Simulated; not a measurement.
Take Ca in the fcc (Cu type) structure (space group Fm-3m, No. 225; a = 5.569 Å; relaxed with 0.1 eV smearing) as the base. Axes: x, y, z lie along the cube axes.

Computed with Kohn–Sham DFT with the r2SCAN functional, run with PAW and 500 eV plane waves, no spin-orbit coupling, earlier PAW set.

One thing is altered: uniaxial strain ε_zz = −3.55 %, all other strain components held at zero, atoms relaxed at fixed cell.

Predict the stress tensor and what it implies for the stiffness.

Stress of the strained cell less that of the base (GPa, compression positive):
```
    0.6     0.0     0.0
    0.0     0.6     0.0
    0.0     0.0     0.8
```

Then −Δσ_ii/ε with ε = -0.0355 gives secant stiffness values (nonlinear terms included at this strain): C33 ≈ 23 GPa, C13 ≈ 17 GPa and C23 ≈ 17 GPa.

No phonon test of stability was made.
